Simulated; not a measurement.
Phonon-limited resistivity of Ag (Fm-3m) against temperature in μΩ·cm, PBEsol, DFPT electron-phonon coupling, linearised Boltzmann equation run with an electronic-structure code, harmonic crystal at a fixed cell.

```tsv
T	ρ
50 K	0.114
77 K	0.291
100 K	[?]
150 K	0.761
200 K	1.06
250 K	1.35
273 K	[?]
300 K	1.64
350 K	1.93
400 K	2.21
500 K	2.78
600 K	[?]
800 K	4.47
```

### Question
Complete the blanks.

### Answer

- 100 K, ρ: 0.445
- 273 K, ρ: 1.49
- 600 K, ρ: 3.34

A metal at this level (no band gap). Only scattering by harmonic phonons is included (no impurities, grain boundaries, electron-electron scattering or thermal expansion). Spin-orbit coupling is left out. Halving the electron mesh (36x36x36) moves the resistivity by up to 1 %. Smearing 0.20 eV; phonons on a 6x6x6 q mesh, which this run doesn't test and which matters most at low temperature.
